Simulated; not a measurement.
## A computed series for CsPbBr3: pressure series

Consider CsPbBr$_{3}$ in the cubic perovskite structure (space group Pm-3m, No. 221; a = 5.8721 Å).

Cell and atoms are relaxed at each pressure.

Calculations: PBEsol (PAW, no spin-orbit coupling), earlier PAW set.

```json
[
 {"variant": "base", "shortest interatomic distance": "2.936 Å", "band gap": "1.44 eV"},
 {"variant": "pressure −2 GPa", "shortest interatomic distance": "3.061 Å", "band gap": "1.87 eV"},
 {"variant": "pressure −1 GPa", "shortest interatomic distance": "2.988 Å", "band gap": "1.64 eV"},
 {"variant": "pressure 3 GPa", "shortest interatomic distance": "2.833 Å", "band gap": "0.93 eV"},
 {"variant": "pressure 7 GPa", "shortest interatomic distance": "2.745 Å", "band gap": "0.37 eV"},
 {"variant": "pressure 15 GPa", "shortest interatomic distance": "2.635 Å", "band gap": "zero"},
 {"variant": "pressure 30 GPa", "shortest interatomic distance": "2.512 Å", "band gap": "zero"},
 {"variant": "pressure 50 GPa", "shortest interatomic distance": "2.411 Å", "band gap": "zero"},
 {"variant": "pressure 75 GPa", "shortest interatomic distance": "2.328 Å", "band gap": "zero"}
]
```

A case with no gap was solved on a k-mesh chosen for an insulator, which is coarse for it. With Pb present, leaving out spin-orbit coupling can change the band edges. Load acts through the strain it causes; cell and atoms are relaxed under it. No phonon test of stability was made. No other phases were tried under pressure. All final runs are without spin polarisation. Many cubic perovskites are stable only at high temperature; tilts and polar distortions were not tested. This is not the structure that CsPbBr3 has at room temperature and ambient pressure. The zero or small gap of CsPbBr3 under pressure 15 GPa, CsPbBr3 under pressure 30 GPa and CsPbBr3 under pressure 50 GPa can change with the level of theory.
